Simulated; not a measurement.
Band offset of MgTe/AgI (110) on MgTe by the potential line-up, from a (110) superlattice of 7 layers of MgTe and 7 of AgI (both in the zinc blende type), in-plane lattice that of MgTe; the cell holds Mg7Te7Ag7I7 (MgTe and AgI held in this type, which need not be the stable form). Offsets are the edge of AgI less that of MgTe.

Levels used, each named beside its values: PBE (plane waves to 420 eV, PAW); HSE06 (plane waves to 420 eV, PAW). Geometries and values that name no level are of the first. No spin–orbit coupling; with elements this heavy it can move edges by tenths of an eV. Its k-point mesh 5×4×1, Fermi–Dirac width 0.01 eV. HSE06 ran on meshes of its own (4×3×4); its edges and gaps are taken over the mesh and over extra points off it, mostly where PBE has its edges.

```json
[
 {"quantity (eV)": "valence edge over the bulk's mean potential (HSE06)", "MgTe": "-0.962", "AgI": "-0.875"},
 {"quantity (eV)": "conduction edge over the same (HSE06)", "MgTe": "2.208", "AgI": "1.607"}
]
```

In the superlattice the mean electrostatic potential energy in AgI lies -0.006 eV against that in MgTe (PBE).

Q: Work out the offsets and the type of alignment.

A: Valence: -0.875 − (-0.962) + (-0.006) = +0.08 eV. Conduction: 1.607 − (2.208) + (-0.006) = -0.61 eV. The junction is type I (straddling).
